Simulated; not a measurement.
Consider Zn vacancy in spinel ZnGa2O4, charge state -2. Computed with PBE, PAW (plane waves to 420 eV).

Settings: 56 host sites, the relaxed PBE lattice, the Γ point alone, smearing 0.01 eV, spin-restricted, no image-charge correction. Energies are static. The charge state is imposed; whether it is stable for some Fermi level was not computed. Forms of the defect that were not tried may lie lower.

Barriers: single points on a 2×2×2 k-point mesh shifted by half a step at the bands' geometries.

The step: a nearby Zn atom hops onto the vacant site; the atom moves 3.60 Å along (-0.25, -0.25, -0.25) of the unit cell; the moving atom starts with neighbours 3 O at 1.99, O at 2.02 Å and ends with 3 O at 1.99, O at 2.02 Å.

Problem. What migration barrier of this step does PBE, PAW give?

Solution. 732 meV, the same both ways. At the saddle the moving atom has neighbours 3 O at 2.02, 3 O at 2.43 Å. The saddle point's order was not checked, and it lies on a symmetry element of the cell, where a band can be held.
